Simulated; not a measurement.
We look at the energy of the reaction as written. Reaction: 1/3 cell B + 1/3 cell C → cell A. The sign is products less reactants.

Cell A: a slab of TiAl (P4/mmm) cut along (101), 9 atoms, rectangular cell of 2.82 × 4.96 Å (14.0 Å²), symmetry Pm, 8.7 Å thick under 16 Å of vacuum, in-plane vectors held at the crystal's; planes from bottom to top: TiAl × 4 | S, its two faces unlike (dipole correction applied); added, foreign or displaced atoms, above the top plane: S bound to 1 Al at 2.34 Å and 2 Ti at 2.39 Å; spin state with PBE: run without spin, k-point mesh 16×9×1.
```xyz
9
Lattice="2.8237 0.0000 0.0000 0.0000 4.9581 0.0000 0.0000 0.0000 24.6151" Properties=species:S:1:pos:R:3 pbc="T T T"
Ti     1.4119     0.9619     8.0705
Al     0.0000     3.4286     7.9262
Ti     1.4119     4.3470    10.3261
Al     0.0000     1.8584    10.2993
Ti     1.4119     2.7191    12.6152
Al     0.0000     0.2524    12.6406
Ti     1.4119     1.1382    15.0080
Al     0.0000     3.6556    14.9134
S      0.0000     2.1139    16.6682
```

Cell B: a slab of TiAl (P4/mmm) cut along (101), 17 atoms, rectangular cell of 2.82 × 9.92 Å (28.0 Å²), symmetry Pm, 8.8 Å thick under 16 Å of vacuum, in-plane vectors held at the crystal's; planes from bottom to top: Ti2Al2 × 4 | S, its two faces unlike (dipole correction applied); added, foreign or displaced atoms, above the top plane: S bound to 1 Al at 2.35 Å and 2 Ti at 2.40 Å; spin state with PBE: run without spin, k-point mesh 16×5×1.
```
CELL_PARAMETERS angstrom
      2.82370     0.00000     0.00000
      0.00000     9.91628     0.00000
      0.00000     0.00000    24.61511
ATOMIC_POSITIONS crystal
  Ti 0.50000 0.59702 0.32581
  Al 0.00000 0.34580 0.32185
  Ti 0.50000 0.43925 0.41813
  Al 0.00000 0.18984 0.42067
  Ti 0.50000 0.27872 0.51592
  Al 0.00000 0.02695 0.51606
  Ti 0.50000 0.11326 0.61173
  Al 0.00000 0.86268 0.60682
  Ti 0.50000 0.09929 0.32957
  Al 0.00000 0.84791 0.32160
  Ti 0.50000 0.94020 0.42004
  Al 0.00000 0.68895 0.41625
  Ti 0.50000 0.77553 0.50937
  Al 0.00000 0.52657 0.51065
  Ti 0.50000 0.61662 0.60066
  Al 0.00000 0.37456 0.61239
  S  0.00000 0.20839 0.68057
```

Cell C: a slab of TiAl (P4/mmm) cut along (101), 10 atoms, rectangular cell of 2.82 × 4.96 Å (14.0 Å²), symmetry Pm, 8.9 Å thick under 16 Å of vacuum, in-plane vectors held at the crystal's; planes from bottom to top: TiAl × 4 | S2, its two faces unlike (dipole correction applied); added, foreign or displaced atoms, above the top plane: S bound to 1 Al at 2.33 Å and 2 Ti at 2.37 Å; S bound to 1 Ti at 2.39 Å and 2 Al at 2.49 Å; spin state with PBE: run without spin, k-point mesh 16×9×1.
```yaml
crystal:
  lattice:
    - [2.82370, 0.00000, 0.00000]
    - [0.00000, 4.95814, 0.00000]
    - [0.00000, 0.00000, 24.61511]
  atoms:
    - { symbol: Ti, position: [0.50000, 0.19983, 0.32726] }
    - { symbol: Al, position: [0.00000, 0.69756, 0.32153] }
    - { symbol: Ti, position: [0.50000, 0.88380, 0.41906] }
    - { symbol: Al, position: [0.00000, 0.38237, 0.41779] }
    - { symbol: Ti, position: [0.50000, 0.55372, 0.51250] }
    - { symbol: Al, position: [0.00000, 0.05548, 0.51270] }
    - { symbol: Ti, position: [0.50000, 0.21987, 0.60679] }
    - { symbol: Al, position: [0.00000, 0.72325, 0.60709] }
    - { symbol: S, position: [0.00000, 0.39771, 0.67534] }
    - { symbol: S, position: [0.50000, 0.91211, 0.68149] }
```

Plane-wave PAW calculations with the program, its default PAW set, cutoff 420 eV, 500 eV for r2SCAN. The structures are at rest with PBE, within the held lattices; other levels are single points on them. Neutral cells; Fermi-Dirac smearing of at most 0.10 eV in the solids, energies taken to zero width. The lattices are those relaxed with PBE, so at other levels the solids can be strained, which adds to the spread. A dispersion term (D3(BJ), or D4 for r2SCAN) was computed beside these levels and is taken off wherever the name lacks it. Nuclei at rest; no vibrational terms. No structure search was made; lower ones may exist. Values are for these cell sizes. The cells' k-point meshes differ in density, so the last digit is unsettled. Cell A has symmetry Pm and got no random move, so less symmetric positions, which may lie lower, weren't tried. Cell B has symmetry Pm and got no random move, so less symmetric positions, which may lie lower, weren't tried. Cell C has symmetry Pm and got no random move, so less symmetric positions, which may lie lower, weren't tried.

### Question
Give the value at the level PBE.

### Answer
-0.86 eV, for 1/3 cell B + 1/3 cell C → cell A.

### Question
What do the other levels give, and how wide is the spread?

### Answer
| Functional | value (eV) | less PBE |
|---|---|---|
| r2SCAN | -0.95 | -0.09 |

The two levels differ by 0.09 eV and agree on the sign: both favour cell A.
